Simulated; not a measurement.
The starting structures come from a database of crystals and need not be the phases stable at ambient conditions.

Consider the following.

```xyz
4
Lattice="3.9093 0.0000 0.0000 0.0000 3.9093 0.0000 0.0000 0.0000 5.5221" Properties=species:S:1:pos:R:3 pbc="T T T"
Zn     1.9546     0.0000     4.2137
Zn     0.0000     1.9546     1.3084
Se     0.0000     0.0000     2.7611
S      1.9546     1.9546     0.0000
```

Space group of this cell: P-4m2. The cell is taken as given.

All values below come from r2SCAN (plane waves, PAW).

The current runs along the normal of the first two printed vectors; no spin-orbit coupling. Scaled by the factor s: both lengths across the current (ions clamped). Meshes 8×8×6 and 8×8 across the current in all rows.

```tsv
s	mean pressure (GPa)	band gap (eV)
0.98	3.2	?
1.00	0.0	2.17
1.02	-2.6	2.02
```

Question: Take the slope of the band gap against ln s from the two given rows, extrapolate to s = 0.98, and say what the run there gives.

Answer: Slope = (2.02 − 2.17) / ln 1.02 = -7.57 eV. The line gives 2.17 + (-7.57) × ln 0.98 = 2.32 eV. The run gives 2.30 eV, slightly below the line, so the gap is close to linear in ln s over this range but not exactly so.
